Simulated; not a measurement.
By hand: surface energy of the Si(100) slab, the mean of its two faces

We look at the surface energy of the Si(100) slab, the mean of its two faces. Reaction: 24 Si (diamond) → cell A.

A: a slab of Si (diamond, Fd-3m) cut along (100), 24 atoms, rectangular cell of 3.87 × 7.74 Å (29.9 Å²), symmetry Pmma within 0.02 Å, 15.0 Å thick under 16 Å of vacuum, in-plane vectors held at the crystal's; planes from bottom to top: Si2 × 12; all atoms within 0.5 Å of the crystal's sites, so the faces are unreconstructed: the cell has room for the 2×1 rows of dimers that Si(100) forms at lower energy, but the relaxation from a symmetric start didn't form them; spin state with PBE: run without spin.

Setting: static, neutral cells (PAW) whose structures rest at the PBE level. The program runs with its PAW set soft_1. Other levels take these structures. The lattices are those relaxed with PBE, so at other levels the solids can be strained, which adds to the spread. Larger cells are relaxed from a start prepared with the learned potential CHGNet till forces fall under 0.03 eV/Å, which some starts already meet. A dispersion term (D3(BJ), or D4 for r2SCAN) was computed beside these levels and is taken off wherever the name lacks it. Space groups of crystals are read within 0.01 Å.

Total energies of the cells in eV, at zero smearing width. They compare only within one column; the weights balance every element.

| cell | atoms | weight | PBE | LDA |
|---|---|---|---|---|
| A: Si(100) slab | 24 | +1 | -15251.42764 | -14598.64723 |
| Si (diamond) | 4 | −6 | -2543.24469 | -2434.56613 |

PBE: (-15251.42764) − 6 × (-2543.24469) = 8.0405 eV; dividing by 2 × 29.918 Å² and converting at 16.022 J/m² per eV/Å² gives 2.15 J/m².

LDA: (-14598.64723) − 6 × (-2434.56613) = 8.7495 eV; dividing by 2 × 29.918 Å² and converting at 16.022 J/m² per eV/Å² gives 2.34 J/m².
